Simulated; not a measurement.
**Defect calculation: O vacancy (broken-bond start) in wurtzite ZnO**

These are PBE, PAW (plane waves to 420 eV) values and carry that method's errors. A supercell of 96 sites (3×2×2 repeats of a cell of 8 atoms) was used; the energies come from a 2×2×2 shifted sampling of its zone. Sites at the start: the O site; a neighbour pushed 0.95 Å away from the vacancy. Finite-size correction: monopole term and site-potential alignment. Dielectric constants: PBE linear response of the host. Host gap at this level: 0.74 eV. Finite-size and sampling errors can reach tenths of an eV here. PBE underestimates the host's gap, which shifts levels and can delocalise carriers. Spin–orbit coupling is left out. Each state is the lowest found from its start.

Formation energies E_f are given with the Fermi level at the valence-band maximum. Chemical conditions: O-rich (Δμ(O) = 0.00 eV; only phases computed here count, gases as isolated molecules at 0 K); Zn-rich (Δμ(O) = -2.85 eV; only phases computed here count, gases as isolated molecules at 0 K). Reference phases: O: O2 molecule in a box.

Charges with a result: +2, +1, 0. Others weren't obtained, and one of them could lie lower, also by skipping a charge.

```csv
charge,moment (μB),largest move off a lattice site (Å),image correction with alignment (eV),"E_f, O-rich (eV)","E_f, Zn-rich (eV)"
+2,not spin-polarised,0.48,0.48,2.24,-0.60
+1,1.0,0.19,0.10,3.21,0.37
0,not spin-polarised,0.22,0.00,3.67,0.83
```

No other site or start that was run ended lower by more than 0.1 eV.

Transition levels above the valence-band maximum: ε(+2/+1) = 0.97 eV; ε(+1/0) = 0.46 eV. Neither is thermodynamic, since +1 is never the lowest charge: the lower envelope passes straight from +2 to 0. That crossing falls so close to the conduction-band edge that these errors don't settle whether it lies inside the gap.

Flagged in the runs: a host whose relaxation on this sampling wasn't shown to rest, a strain field that reaches the edge of the cell.
